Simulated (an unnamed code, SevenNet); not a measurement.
## HfO2 (P4₂/nmc, No. 137; high-temperature phase): lattice parameter c by level of theory

No measured value is used here.

```csv
level (code),value (Å)
SevenNet-l3i5 (SevenNet),5.237
LDA (unnamed code),5.102
PBE (unnamed code),(withheld)
PBEsol (unnamed code),5.165
PBE-D3(BJ) (unnamed code),(withheld)
PBE-D4 (unnamed code),(withheld)
r²SCAN (unnamed code),5.203
r²SCAN-D4 (unnamed code),5.189
r²SCAN+rVV10 (unnamed code),5.176
```

### Question
What belongs in the gaps?

### Answer

- PBE (unnamed code), value (Å): 5.264
- PBE-D3(BJ) (unnamed code), value (Å): 5.212
- PBE-D4 (unnamed code), value (Å): 5.223

Density-functional levels without +SOC have no spin–orbit coupling. SevenNet-l3i5, LDA, PBE, PBEsol, PBE-D3(BJ), PBE-D4, r²SCAN, r²SCAN-D4, r²SCAN+rVV10: the relaxation could not lower the start's symmetry, so the cell can be a saddle point above a distorted one. The unnamed code's density-functional and Hartree–Fock values are scalar-relativistic unless marked +SOC, with PAW data made under PBE.

Machine-learned potentials (SevenNet-l3i5) are trained on DFT data, which may include these solids.
